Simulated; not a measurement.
**By hand: energy of one spin order of Ni(HO)2 (P-3m1) over another**

We look at the energy of one spin order of Ni(HO)2 (P-3m1) over another. The value is E(A) − E(B), in meV per atom.

A: Ni(HO)2 (P-3m1), 10 atoms in the cell; this is a cell whose start was taken from, or built on, an entry of a structure database, and that this text hasn't matched to a measured one; spin state with PBE: moments up on 1 and down on 1 atoms, net moment 0.0 μB a cell.
```yaml
crystal:
  lattice:
    - [3.15192, 0.00000, 0.00000]
    - [-1.57596, 2.72964, 0.00000]
    - [0.00000, 0.00000, 8.88255]
  atoms:
    - { symbol: Ni, position: [0.00000, 0.00000, 0.00000] }
    - { symbol: H, position: [0.33333, 0.66667, 0.27813] }
    - { symbol: H, position: [0.66667, 0.33333, 0.22187] }
    - { symbol: O, position: [0.33333, 0.66667, 0.38774] }
    - { symbol: O, position: [0.66667, 0.33333, 0.11226] }
    - { symbol: Ni, position: [0.00000, 0.00000, 0.50000] }
    - { symbol: H, position: [0.33333, 0.66667, 0.77813] }
    - { symbol: H, position: [0.66667, 0.33333, 0.72187] }
    - { symbol: O, position: [0.33333, 0.66667, 0.88774] }
    - { symbol: O, position: [0.66667, 0.33333, 0.61226] }
```
Directions of the spins, in the order of the atoms (0 for none): + 0 0 0 0 - 0 0 0 0.

B: Ni(HO)2 (P-3m1), 5 atoms in the cell; this is a cell whose start was taken from, or built on, an entry of a structure database, and that this text hasn't matched to a measured one; spin state with PBE: net moment 2.0 μB a cell.
```
NiH2O2
1.0
    3.15267     0.00000     0.00000
   -1.57633     2.73029     0.00000
    0.00000     0.00000     4.44875
Ni H O
1 2 2
Cartesian
  0.00000   0.00000   0.00000
  0.00000   1.82019   2.47838
  1.57633   0.91010   1.97038
  0.00000   1.82019   3.45182
  1.57633   0.91010   0.99693
```

Method: PAW, neutral cells at 0 K with nuclei at rest, on structures from PBE+D3(BJ). The program runs with its default PAW set. Other levels take these structures. The lattices are those relaxed with PBE+D3(BJ), so at other levels the solids can be strained, which adds to the spread. The PBE runs included a D3(BJ) dispersion term, which is taken off here; the RPBE runs had none. No Hubbard U is applied. Spin states are those reached from the starting moments, not proven ground states.

Total energies of the cells in eV, at zero smearing width. They compare only within one column; the weights balance every element.

```csv
cell,atoms,weight,PBE,RPBE
A: Ni(HO)2 (P-3m1),10,+1,-14011.03800,-14028.42690
B: Ni(HO)2 (P-3m1),5,−2,-7005.51537,-7014.21238
```

PBE: (-14011.03800) − 2 × (-7005.51537) = -0.007 eV; dividing by 10 atoms gives -1 meV/atom.

RPBE: (-14028.42690) − 2 × (-7014.21238) = -0.002 eV; dividing by 10 atoms gives 0 meV/atom.
